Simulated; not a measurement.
Take CdSe in the zinc blende structure (space group F-43m, No. 216; a = 6.196 Å) as the base. Axes: x, y, z lie along the cube axes.

The values are results of PBE, spin-orbit coupling left out, not measurements.

Before the change:

```
Property                                    Result
-----------------------------  -------------------
Shortest interatomic distance              2.683 Å
Valence-band top at Γ          0.00, 0.00, 0.00 eV
Electron mass                      0.052 mₑ (at Γ)
```

Modification: a pure shear with ε_xy = ε_yx = 0.0171; the atoms relax in the strained cell.

Problem. Estimate the effect on the shortest interatomic distance, valence-band top at Γ, electron mass and energy relative to the base.

Solution. The shortest interatomic distance drops by 0.006 Å (2.683 Å → 2.677 Å); the valence-band top at Γ (three highest levels, from the VBM) becomes 0.00, -0.08, -0.14 eV (base: 0.00, 0.00, 0.00 eV); the electron mass changes from 0.052 mₑ (at Γ) to 0.049 mₑ along k, 0.054 mₑ across (at Γ); the energy rises by 2.4 meV/atom.

The levels and masses belong to the bands next to the band gap. Effective masses come from finite differences of ±0.01 Å⁻¹. Along k means along the line from Γ to the band edge. Stability against distortions was not tested.
